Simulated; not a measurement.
Input and output of a relaxation of cell and atoms for MnTlCl₃ (P1, 5 atoms in the cell).

Method: LDA (PW92), PAW files made with PBE (plane waves).

```
CELL_PARAMETERS angstrom
      5.06927     0.00000     0.00000
      0.00000     5.06927     0.00000
      0.00000     0.00000     5.06927
ATOMIC_POSITIONS crystal
  Mn 0.50016 0.50794 0.50706
  Tl 0.99412 0.99166 0.99940
  Cl 0.00832 0.51239 0.50600
  Cl 0.52089 0.98506 0.49984
  Cl 0.47650 0.50294 0.98770
```
Moments meant for the start (each program seeds them in its own way; μB, in the order of the atoms Mn Tl Cl Cl Cl): 4.0 0.0 0.0 0.0 0.0.

Reference input (self-consistent single point, DFT, LDA (PW92), plane waves, PAW files made with PBE): kpoints.mp_grid.grid = 3 3 3; hamiltonian.xc = lda; hamiltonian.pseudopotentials = {kind: paw} (the program's default PAW files); magnetization.spin_polarized = true; scf.occupations.method = fermi_dirac; scf.occupations.width = 0.02 eV. This run's input differs from it in these lines:

```diff
@@ -26,2 +26,4 @@
     width: 0.02
+relax:
+  cell: {}
 output:
```

Log, with long lists cut:

```
   [... SCF lines of the steps left out ...]
relax step   1: F+E_penalty+E_count = -18125.67965809 eV  Δ(F+E_penalty+E_count) = +0.000e0 eV  max|allowed force component| = 3.769e-1 eV/Å  Δτ_max = 0.0000 Å  P = -4.172 GPa  Ω = 130.268 Å³  (12 SCF iters, dr2 threshold 1.00e-7 eV, accepted)
relax step   2: F+E_penalty+E_count = -18125.93773489 eV  Δ(F+E_penalty+E_count) = -2.581e-1 eV  max|allowed force component| = 1.136e-1 eV/Å  Δτ_max = 0.1085 Å  P = -1.398 GPa  Ω = 118.585 Å³  energy of the carried Pulay correction = +2.015e-3 eV  [...]
   [... lines left out ...]
relax step   5: F+E_penalty+E_count = -18125.97088544 eV  Δ(F+E_penalty+E_count) = -1.703e-4 eV  max|allowed force component| = 8.058e-4 eV/Å  Δτ_max = 0.0100 Å  P = -0.001 GPa  Ω = 114.855 Å³  energy of the carried Pulay correction = +2.700e-3 eV  [...]
relax step   6: F+E_penalty+E_count = -18125.96873653 eV  Δ(F+E_penalty+E_count) = +2.149e-3 eV  max|allowed force component| = 8.001e-4 eV/Å  Δτ_max = 0.0000 Å  P = -0.010 GPa  Ω = 114.855 Å³  stress off target by 1.94e-2 GPa  SCF on the basis [...]
basis re-selected at this cell: Δ(F+E_penalty+E_count) = +2.149e-3 eV, ΔP = -0.009 GPa vs the last step
the relaxation's final electronic state is not compared with the one that a single-point calculation of its input finds at the relaxed geometry …
Magnetization: 5.0000 μB (27.0000 up, 22.0000 down)
Absolute magnetization: 5.0001 μB (∫|ρ↑−ρ↓|, with the PAW one-centre terms)
Spin contamination: 0.0049 ħ² per cell (⟨S²⟩ above its minimum at these occupations)
   [... lines left out ...]
Free energy (F): -18125.968737 eV
Fermi energy:    7.042920 eV
  cell:  # Å, volume = 114.8552 Å³
   [... lines left out ...]
    - { symbol: Tl, position: [-0.005354177772809306, -0.00480188456683123, 0.0035445116630296596] }
    - { symbol: Cl, position: [0.000871828175937645, 0.5020533022274168, 0.4984594791996853] }
    - { symbol: Cl, position: [0.5024591283569931, 0.000824297339477366, 0.4984020670292325] }
    - { symbol: Cl, position: [0.5021650969560856, 0.5019269330073804, -0.0005586147450271828] }
```

The run converged. 

Summary of the result:
```
Quantity                                                                                                             Result
------------------------------------------------  -------------------------------------------------------------------------
Free energy E − TS (on the zero of these files)                                                              -18125.9687 eV
Top of the valence band (on the code's own zero)                                                                    6.63 eV
Gap on the k-point mesh                                                                                             0.81 eV
Pressure                                                                                                          -0.01 GPa
Largest force (vector length)                                                                                    0.001 eV/Å
Size of the cell's spin moment                                                                                      5.00 μB
Final cell                                        a = 4.862 Å, b = 4.860 Å, c = 4.861 Å, α = 90.02°, β = 90.01°, γ = 89.98°
Final volume per atom                                                                                              22.97 Å³
Relaxation steps                                                                                                          6
```

The starting cell comes from a database of computed structures (which also holds hypothetical and non-ambient phases and stackings), without a prior relaxation at this level. Its atoms were displaced at random from the sites of space group no. 221. Spin-orbit coupling is off. With one magnetic atom in the cell only a parallel order is possible. The program's pressure includes its estimate of the finite-basis (Pulay) stress.

Cost on one core of a shared machine: roughly 70 s.

Keys are those of the program.
